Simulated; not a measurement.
Terminations of the (001) face of beta Ga2O3 against the chemical potential of O. Δμ(O) runs from -3.04 eV (Ga-rich) to 0 (O-rich), a span set by the bulk's formation energy; reservoirs: alpha gallium, ½ O2(g). Values are surface energies in J/m², without vibrational terms. Labels give the top and bottom planes; other terminations than these are not in the comparison.

These are PBE (plane waves to 420 eV, PAW) values and carry that method's errors.

```
Δμ(O) (eV)  O / O (stoichiometric)  O / O (excess 2 O)  Ga / Ga (excess 1.33 Ga)
----------  ----------------------  ------------------  ------------------------
-3.04                         1.63                5.16                      1.31
-2.43                         1.63                4.66                      1.81
-1.82                         1.63                4.15                      2.32
-1.21                         1.63                3.64                      2.83
-0.61                         1.63                3.14                      3.33
0.00                          1.63                2.63                      3.84
```
